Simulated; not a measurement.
Band offset of AlP/GaP (001) on Si by the potential line-up, from a (001) superlattice of 6 double layers of AlP and 6 of GaP (both in the zinc blende type), in-plane lattice that of Si strained by -3 %; the cell holds Al6P12Ga6. Offsets are the edge of GaP less that of AlP.

Methods: PBE (plane waves to 420 eV, PAW); HSE06 (plane waves to 420 eV, PAW); HSE06 with spin-orbit coupling (plane waves to 420 eV, PAW). Geometries and values that name no level are of the first. Values not marked SOC have no spin–orbit coupling; PBE gaps are too small against experiment. Its k-point mesh 6×6×1, Fermi–Dirac width 0.01 eV. HSE06 ran on meshes of its own (5×5×1, 5×5×4, 5×5×3); its edges and gaps are taken over the mesh and over extra points off it, mostly where PBE has its edges.

| quantity (eV) | AlP | GaP |
|---|---|---|
| valence edge over the bulk's mean potential (HSE06) | 2.626 | 3.470 |
| conduction edge over the same (HSE06) | 4.613 | 5.380 |

In the superlattice the mean electrostatic potential energy in GaP lies -0.271 eV against that in AlP (PBE).

Task: Work out the offsets and the type of alignment.

Result: Valence: 3.470 − (2.626) + (-0.271) = +0.57 eV. Conduction: 5.380 − (4.613) + (-0.271) = +0.50 eV. The junction is type II (staggered).
